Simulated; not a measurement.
L1₂ (Cu3Au-type) Cu3Au, treated with r²SCAN (plane waves, PAW).

Total energies, extrapolated to zero smearing (they compare only within this program, potentials and cutoff; free atoms with spin allowed, lowest state found):

```json
[
 {"system": "L1₂ (Cu3Au-type) Cu3Au, relaxed", "energy (eV/atom)": "-8264.3475"},
 {"system": "free Cu atom", "energy (eV/atom)": "-6627.3447"},
 {"system": "free Au atom", "energy (eV/atom)": "-13160.0849"}
]
```

Question: Work out the cohesive energy per atom.

Answer: E_coh = [3 × (-6627.3447) + 1 × (-13160.0849)]/4 − (-8264.3475) = 3.82 eV/atom. The reference value is 3.64 eV/atom (measured, temperature not stated, from measured formation enthalpy and elemental cohesive energies; zero-point energy not added; as tabulated in Nepal et al. (2019), arXiv:1905.09348), not set against a level without spin–orbit coupling.

Spin–orbit coupling is left out; its size isn't shown.

The PAW data were made under PBE.

The program is a quantum-chemistry and plane-wave code.
